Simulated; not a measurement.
**Al on the Si site + 1 H in 6H silicon carbide**

The numbers are results of PBE, PAW (plane waves to 420 eV), not measurements. Cell and caveats: 144-site cell; 2×2×1 shifted k-points; start: the Si(h) site; H antibonding at the dopant; finite-size errors of tenths of an eV; flagged in the runs: a host whose relaxation on this sampling wasn't shown to rest.

Neighbours after relaxation, in Å: of the Al atom: H 1.72, C 1.92, C 1.92, C 1.97, C 2.32; of the H atom: C 1.11, Al 1.72, Si 2.12, C 2.13, Si 2.16, C 2.52, C 2.56.

Formation energies E_f are those of the neutral cell. Chemical conditions: C-rich (Δμ(Si) = -0.41 eV, Δμ(Al) = -0.16 eV, Δμ(H) = -0.32 eV, bounded by Al4C3 (R-3m), CH4 molecule; only phases computed here count, gases as isolated molecules at 0 K). Reference phases: Al: fcc Al, H: H2 molecule in a box, Si: silicon.

The name describes the start; the neighbours show where the atoms ended.

```csv
charge,moment (μB),largest move off a lattice site (Å),"E_f, C-rich (eV)"
0,not spin-polarised,0.28,1.90
```

No other site or start that was run ended lower by more than 0.1 eV.

Flagged in the runs: a host whose relaxation on this sampling wasn't shown to rest.
